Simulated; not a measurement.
Stacking variants in hypothetical R-3m PdI2

The reference is PdI2 in the CdCl2 type structure (space group R-3m, No. 166; a hypothetical phase, not in the database extracts checked; layered, stacked along the Cartesian z axis).

```
CELL_PARAMETERS angstrom
      2.00504     1.15761     6.01008
     -2.00504     1.15761     6.01008
      0.00000    -2.31523     6.01008
ATOMIC_POSITIONS crystal
  Pd 0.00000 0.00000 0.00000
  I  0.24630 0.24630 0.24630
  I  0.75370 0.75370 0.75370
```

Each stacking is fully relaxed; a/√3 is a third of the long diagonal of a hexagonal layer's cell, and shifts in brackets are in units of the in-plane vectors.

Level of theory: PBE-D3(BJ) (PAW, no spin-orbit coupling).

Notes on the quantities. energy relative to the base: σ→0; to 0.01 eV only: unlike meshes or grids.

| case | energy relative to the base | shortest interatomic distance |
|---|---|---|
| base | 0.00 eV/atom | 2.797 Å |
| two layers a cell, second turned by 180° and shifted by a/√3 one way, start P6_3mc | 0.00 eV/atom | 2.777 Å |
| two layers a cell, second turned by 180° and not shifted, start P6_3/mmc | +0.05 eV/atom | 2.794 Å |
| one layer a cell, next layer not shifted, start P-3m1 | 0.00 eV/atom | 2.808 Å |
| one layer a cell, next layer shifted by a/√3 one way, start R-3m | +0.06 eV/atom | 2.796 Å |
| two layers a cell, second shifted by a/√3 one way, start P-3m1 | +0.03 eV/atom | 2.794 Å |

Stability against distortions was not tested. The final runs are not spin-polarised. PdI2 has a high density of states at the Fermi level and may be magnetic at this level.
